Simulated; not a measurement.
WTe₂ (P6₃/mmc, No. 194, 6 atoms in the cell; start mp-1019322; a measured phase of this formula has another space group), treated with r²SCAN+rVV10 (plane waves, PAW).

Numerical settings: plane-wave cutoff 560 eV, 12×12×4 k mesh (along the axes of the cell as run), Fermi–Dirac smearing 0.01 eV, no spin polarisation, scalar-relativistic PAW data made under PBE.

Cell (relaxed at this level):

```
CELL_PARAMETERS angstrom
      3.53897     0.00000     0.00000
     -1.76949     3.06484     0.00000
      0.00000     0.00000    14.21608
ATOMIC_POSITIONS crystal
  Te 0.33333 0.66667 0.87658
  Te 0.66667 0.33333 0.12342
  Te 0.66667 0.33333 0.37658
  Te 0.33333 0.66667 0.62342
  W  0.33333 0.66667 0.25000
  W  0.66667 0.33333 0.75000
```

Predict the band gap, smallest direct gap on the k points sampled and Γ–Γ gap.


- band gap = 0.97 eV
- smallest direct gap on the k points sampled = 1.08 eV
- Γ–Γ gap = 3.10 eV

Spin–orbit coupling is not included; with these elements it can move the gap by several tenths of an eV or more.

The computed numbers hold no vibrational or temperature effects.

It cost very roughly 110 core-seconds of CPU time.

A start named mp-… is a Materials Project structure, which need not be a measured phase.
